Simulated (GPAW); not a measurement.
**Input and output of a self-consistent single point for the (001) slab of Al2Au (cut from a parent of space group no. 225; 6 atoms in the cell) (GPAW)**

Method: PBE, GPAW PAW datasets PBE (gpaw-data 1.0.1) (plane waves; GPAW).

Input as run:

```python
from ase import Atoms
from ase.units import GPa
from gpaw import GPAW, PW, FermiDirac

atoms = Atoms(['Al', 'Al', 'Al', 'Al', 'Au', 'Au'],
              cell=[[4.222166, 0.000000, 0.000000],
                    [-4.222166, 4.222166, 0.000000],
                    [0.000000, 0.000000, 20.503500]],
              positions=[[2.111083, 0.000000, 11.002404],
                         [0.000000, 2.111083, 11.002404],
                         [0.000000, 2.111083, 7.999994],
                         [2.111083, 0.000000, 7.999994],
                         [0.000000, 0.000000, 12.503506],
                         [2.111083, 2.111083, 9.501199]],
              pbc=True)

calc = GPAW(mode=PW(600),
            xc='PBE',
            kpts={'size': (10, 10, 1), 'gamma': True},
            occupations=FermiDirac(0.1),
            nbands=-10,
            symmetry={'symmorphic': False, 'tolerance': 0.0005},
            maxiter=120)

atoms.calc = calc

energy = atoms.get_potential_energy()
print('Energy (eV):', round(energy, 6))
forces = atoms.get_forces()
print('Forces (eV/Ang):')
print(forces.round(5))
stress = atoms.get_stress()
print('Stress (GPa, Voigt):', (stress / GPa).round(4))
```

Output (repeated stretches shortened):

```
Input parameters:
  kpts: {gamma: True,
         size: (10, 10, 1)}
  maxiter: 120
  mode: {ecut: 600.0,
         name: pw}
  nbands: -10
  occupations: {fixmagmom: False,
                name: fermi-dirac,
                width: 0.1}
  symmetry: {symmorphic: False,
             tolerance: 0.0005}
  xc: PBE

species:
  Al:
    name: Aluminium
    Z: 13.0
    valence: 3
    core: 10
    charge: 0.0
    file: Al.PBE.gz

    # Using partial waves for Al as LCAO basis

  Au:
    name: Gold
    Z: 79.0
    valence: 11
    core: 68
    charge: 0.0
    file: Au.PBE.gz

    # Using partial waves for Au as LCAO basis

Reference energy: -1059610.235278  # eV

Spin-paired calculation

site-packages/gpaw/utilities/gpts.py:44: UserWarning: Initial realspace grid (24,35,120) inconsistent with symmetries.
site-packages/gpaw/utilities/gpts.py:71: UserWarning: Using symmetrized grid: (35,35,120).

  warnings.warn('Using symmetrized grid: ({},{},{}).\n'.format(*N_c))
Convergence criteria:
 Maximum [total energy] change in last 3 cyles: 0.0005 eV / valence electron
 Maximum integral of absolute [dens]ity change: 0.0001 electrons / valence electron
 Maximum integral of absolute [eigenst]ate change: 4e-08 eV^2 / valence electron
 Maximum number of scf [iter]ations: 120

Symmetries present (total): 4
Symmetries with fractional translations: 0
100 k-points: 10 x 10 x 1 Monkhorst-Pack grid + [1/20,1/20,0.000000]
31 k-points in the irreducible part of the Brillouin zone
       k-points in crystal coordinates                weights
   0:     0.00000000    0.00000000    0.00000000          1/100
   1:     0.10000000   -0.20000000    0.00000000          2/100
   2:     0.10000000   -0.10000000    0.00000000          4/100
   [... 7 lines left out ...]
          ...
  30:     0.50000000    0.50000000    0.00000000          2/100

Wave functions: Plane wave expansion
  Cutoff energy: 600.000 eV
  Number of coefficients (min, max): 12134, 12227
  Pulay-stress correction: 0.000000 eV/Ang^3 (de/decut=0.000000)

Occupation numbers: Fermi-Dirac:
  width: 0.1000  # eV

Eigensolver

Densities:
  Coarse grid: 35*35*120 grid
  Fine grid: 70*70*240 grid
  Total Charge: 0.000000

Density mixing:
  Method: separate
  Backend: pulay
  Linear mixing parameter: 0.05
  old densities: 5
  Damping of long wavelength oscillations: 50

Hamiltonian:
  XC and Coulomb potentials evaluated on a 70*70*240 grid
  External potential:
    NoExternalPotential

XC parameters: PBE with 2 nearest neighbor stencil

Number of atoms: 6
Number of atomic orbitals: 34
Number of bands in calculation: 27
Number of valence electrons: 34
Bands to converge: occupied

Density initialized from atomic densities
  27 bands from LCAO basis set

Atomic positions and initial magnetic moments

Positions:
   0 Al     2.111083    0.000000   11.002404    ( 0.0000,  0.0000,  0.0000)
   1 Al     0.000000    2.111083   11.002404    ( 0.0000,  0.0000,  0.0000)
   2 Al     0.000000    2.111083    7.999994    ( 0.0000,  0.0000,  0.0000)
   3 Al     2.111083    0.000000    7.999994    ( 0.0000,  0.0000,  0.0000)
   4 Au     0.000000    0.000000   12.503506    ( 0.0000,  0.0000,  0.0000)
   5 Au     2.111083    2.111083    9.501199    ( 0.0000,  0.0000,  0.0000)

Unit cell:
           periodic     x           y           z      points  spacing
  1. axis:    yes    4.222166    0.000000    0.000000    35     0.0853
  2. axis:    yes   -4.222166    4.222166    0.000000    35     0.1206
  3. axis:    yes    0.000000    0.000000   20.503500   120     0.1709

  Lengths:   4.222166   5.971044  20.503500
  Angles:   90.000000  90.000000 135.000000

Effective grid spacing dv^(1/3) = 0.1355

     iter     time        total  log10-change:
                         energy   eigst   dens
iter:   1 --:--:--   -23.552967
iter:   2 --:--:--   -22.376654   -1.22  -0.98
iter:   3 --:--:--   -21.703980   -1.86  -1.02
iter:   4 --:--:--   -20.699924   -0.74  -1.08
iter:   5 --:--:--   -20.706539   -1.88  -1.35
iter:   6 --:--:--   -20.592902   -2.14  -1.62
iter:   7 --:--:--   -20.559093   -2.54  -1.96
iter:   8 --:--:--   -20.551908   -3.01  -2.10
iter:   9 --:--:--   -20.549263c  -3.80  -2.20
iter:  10 --:--:--   -20.550738c  -3.43  -2.35
iter:  11 --:--:--   -20.550448c  -4.39  -2.68
iter:  12 --:--:--   -20.549161c  -4.10  -2.72
iter:  13 --:--:--   -20.548754c  -4.53  -2.91
iter:  14 --:--:--   -20.548665c  -5.00  -3.09
   [... 7 lines left out ...]
iter:  22 --:--:--   -20.548382c  -6.66  -3.60
iter:  23 --:--:--   -20.548381c  -6.19  -3.69
iter:  24 --:--:--   -20.548379c  -7.09  -3.75
iter:  25 --:--:--   -20.548372c  -6.61  -3.77
iter:  26 --:--:--   -20.548369c  -6.85  -3.89
iter:  27 --:--:--   -20.548374c  -6.97  -4.06c
iter:  28 --:--:--   -20.548379c  -7.25  -4.32c
iter:  29 --:--:--   -20.548380c  -8.02c -4.62c

Converged after 29 iterations.

Dipole moment: (0.000000, -0.000000, 0.013356) |e|*Ang

Energy contributions relative to reference atoms: (reference = -1059610.235278)

Kinetic:        -19.395932
Potential:      +17.597639
External:        +0.000000
XC:             -19.134264
Entropy (-ST):   -0.085994
Local:           +0.427174
SIC:             +0.000000
--------------------------
Free energy:    -20.591377
Extrapolated:   -20.548380

Showing only first 2 kpts
 Kpt  Band  Eigenvalues  Occupancy
  0    15     -1.18909    1.98201
  0    16      0.40923    0.00003
  0    17      0.92479    0.00000
  0    18      0.99582    0.00000

  1    15     -1.09106    1.95277
  1    16     -0.14858    0.00665
  1    17      0.13846    0.00038
  1    18      1.40389    0.00000

Fermi level: -0.71886

No gap
No difference between direct/indirect transitions
Energy (eV): -20.54838

Forces in eV/Ang:
  0 Al    0.00000    0.00000    0.56173
  1 Al    0.00000    0.00000    0.56173
  2 Al    0.00000    0.00000   -0.31609
  3 Al    0.00000    0.00000   -0.31609
  4 Au    0.00000    0.00000   -0.72030
  5 Au    0.00000    0.00000    0.22882

Stress tensor:
    -0.000571     0.000000     0.000000
     0.000000    -0.000571     0.000000
     0.000000     0.000000    -0.001253
Stress (GPa, Voigt): [-0.0915 -0.0915 -0.2007  0.      0.      0.    ]
```

The run converged in 29 iterations. GPAW prints stress with tension positive.

The starting cell comes from a database of computed structures (which also holds hypothetical and non-ambient phases and stackings), without a prior relaxation at this level. The slab is cut from that crystal, and its faces are unrelaxed. Its lattice was rescaled in the plane by a random factor within 2.5 % of one. Spin-orbit coupling is off. The two faces of this cut differ, and no dipole correction was used.

Cost on one core of a shared machine: roughly 6 min.
